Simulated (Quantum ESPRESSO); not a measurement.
# Quantum ESPRESSO run on Mg (P6_3/mmc, 4 atoms in the cell): self-consistent single point

Level of theory: PBE, SSSP 1.1.2 efficiency (PBE) pseudopotentials (plane waves; Quantum ESPRESSO 7.5).

Input as run:

```fortran
&control
   calculation = 'scf',
   outdir = './work',
   pseudo_dir = './',
   tprnfor = .true.,
   tstress = .true.,
/
&system
   ibrav = 4,
   celldm(1) = 5.966117238,
   celldm(3) = 3.24816283972,
   nat = 4,
   ntyp = 1,
   ecutwfc = 35,
   ecutrho = 280,
   occupations = 'smearing',
   smearing = 'gauss',
   degauss = 0.0099958,
/
&electrons
   conv_thr = 1.0e-11,
/
ATOMIC_SPECIES
Mg    24.3050  Mg.pbe-n-kjpaw_psl.0.3.0.UPF
ATOMIC_POSITIONS crystal
Mg    0.000000000    0.000000000    0.000000000
Mg    0.000000000    0.000000000    0.500000000
Mg    0.333333333    0.666666667    0.250000000
Mg    0.666666667    0.333333333    0.750000000
K_POINTS automatic
8 8 3  0 0 0
```

Output, abridged:

```
     file Mg.pbe-n-kjpaw_psl.0.3.0.UPF: wavefunction(s)  3S renormalized
     G-vector sticks info
     --------------------
     sticks:   dense  smooth     PW     G-vecs:    dense   smooth      PW
     Sum         685     349    109                47251    16729    2885

     bravais-lattice index     =            4
     lattice parameter (alat)  =       5.9661  a.u.
     unit-cell volume          =     597.3705 (a.u.)^3
     number of atoms/cell      =            4
     number of atomic types    =            1
     number of electrons       =         8.00
     number of Kohn-Sham states=            8
     kinetic-energy cutoff     =      35.0000  Ry
     charge density cutoff     =     280.0000  Ry
     scf convergence threshold =      1.0E-11
     mixing beta               =       0.7000
     number of iterations used =            8  plain     mixing
     Exchange-correlation= SLA  PW   PBX  PBC
                           (   1   4   3   4   0   0   0)

     crystal axes: (cart. coord. in units of alat)
               a(1) = (   1.000000   0.000000   0.000000 )
               a(2) = (  -0.500000   0.866025   0.000000 )
               a(3) = (   0.000000   0.000000   3.248163 )

     reciprocal axes: (cart. coord. in units 2 pi/alat)
               b(1) = (  1.000000  0.577350 -0.000000 )
               b(2) = (  0.000000  1.154701  0.000000 )
               b(3) = (  0.000000 -0.000000  0.307866 )

     ./Mg.pbe-n-kjpaw_psl.0.3.0.UPF
     Pseudo is Projector augmented-wave + core cor, Zval =  2.0
     Shape of augmentation charge: PSQ
     Using radial grid of 1129 points,  4 beta functions with:
     Q(r) pseudized with 0 coefficients

     atomic species   valence    mass     pseudopotential
     Mg                2.00    24.30500     Mg( 1.00)

     24 Sym. Ops., with inversion, found (12 have fractional translation)

   Cartesian axes

     site n.     atom                  positions (alat units)
         1        Mg     tau(   1) = (   0.0000000   0.0000000   0.0000000  )
         2        Mg     tau(   2) = (   0.0000000   0.0000000   1.6240814  )
         3        Mg     tau(   3) = (  -0.0000000   0.5773503   0.8120407  )
         4        Mg     tau(   4) = (   0.5000000   0.2886751   2.4361221  )

     number of k points=    20  Gaussian smearing, width (Ry)=  0.0100
                       cart. coord. in units 2pi/alat
        k(    1) = (   0.0000000   0.0000000   0.0000000), wk =   0.0104167
        k(    2) = (   0.0000000   0.0000000   0.1026221), wk =   0.0208333
        k(    3) = (   0.0000000   0.1443376   0.0000000), wk =   0.0625000
   [... 17 lines left out ...]

     Dense  grid:    47251 G-vectors     FFT dimensions: (  32,  32, 108)

     Smooth grid:    16729 G-vectors     FFT dimensions: (  24,  24,  80)

     Initial potential from superposition of free atoms

     starting charge       7.9963, renormalised to       8.0000

     Self-consistent Calculation

     iteration #  1     ecut=    35.00 Ry     beta= 0.70
     Davidson diagonalization with overlap
     ethr =  1.00E-02,  avg # of iterations =  3.4

     Threshold (ethr) on eigenvalues was too large:
     Diagonalizing with lowered threshold

     Davidson diagonalization with overlap
     ethr =  1.57E-04,  avg # of iterations =  4.0

     total energy              =    -134.46931115 Ry
     estimated scf accuracy    <       0.01291281 Ry

     iteration #  2     ecut=    35.00 Ry     beta= 0.70
     Davidson diagonalization with overlap
     ethr =  1.61E-04,  avg # of iterations =  1.0

     total energy              =    -134.46948440 Ry
     estimated scf accuracy    <       0.00118305 Ry

     iteration #  3     ecut=    35.00 Ry     beta= 0.70
     Davidson diagonalization with overlap
     ethr =  1.48E-05,  avg # of iterations =  4.5

     total energy              =    -134.46994170 Ry
     estimated scf accuracy    <       0.00000145 Ry

   [... 4 blocks of this kind left out ...]

     iteration #  8     ecut=    35.00 Ry     beta= 0.70
     Davidson diagonalization with overlap
     ethr =  2.85E-11,  avg # of iterations =  7.5

     total energy              =    -134.47009840 Ry
     estimated scf accuracy    <          2.8E-10 Ry

     iteration #  9     ecut=    35.00 Ry     beta= 0.70
     Davidson diagonalization with overlap
     ethr =  3.44E-12,  avg # of iterations =  3.2

     End of self-consistent calculation

          k = 0.0000 0.0000 0.0000 (  2137 PWs)   bands (ev):

    -3.2666  -1.8384  -1.8357   2.0868   2.5940   8.9612   8.9710  15.1037

          k = 0.0000 0.0000 0.1026 (  2094 PWs)   bands (ev):

    -3.1066  -2.6283  -0.7416   0.6439   4.3098   6.5130  11.6327  14.3917

   [... 18 blocks of this kind left out ...]

     the Fermi energy is     3.8910 ev

!    total energy              =    -134.47009840 Ry
     estimated scf accuracy    <          4.3E-12 Ry
     smearing contrib. (-TS)   =      -0.00091958 Ry
     internal energy E=F+TS    =    -134.46917882 Ry

     The total energy is F=E-TS. E is the sum of the following terms:
     one-electron contribution =       5.85066971 Ry
     hartree contribution      =       0.01531707 Ry
     xc contribution           =      -6.42081195 Ry
     ewald contribution        =      -8.71005205 Ry
     one-center paw contrib.   =    -125.20430161 Ry

     convergence has been achieved in   9 iterations

     Forces acting on atoms (cartesian axes, Ry/au):

     atom    1 type  1   force =     0.00000000   -0.00000000    0.00000000
   [... zero for the other atoms too ...]

     Total force =     0.000000     Total SCF correction =     0.000000

          total   stress  (Ry/bohr**3)                   (kbar)     P=       14.54
   0.00010958  -0.00000000   0.00000000           16.12       -0.00        0.00
  -0.00000000   0.00010958   0.00000000           -0.00       16.12        0.00
  -0.00000000  -0.00000000   0.00007728           -0.00       -0.00       11.37

   JOB DONE.
```

The run converged in 9 iterations.

This is the double-hcp stacking (four layers, ABAC), not magnesium's ordinary hcp phase, which has the same space group but two atoms in the cell. The starting cell comes from a database of computed structures (which also holds hypothetical and non-ambient phases and stackings), without a prior relaxation at this level. Its lattice was rescaled by a random factor within 2.5 % of one.
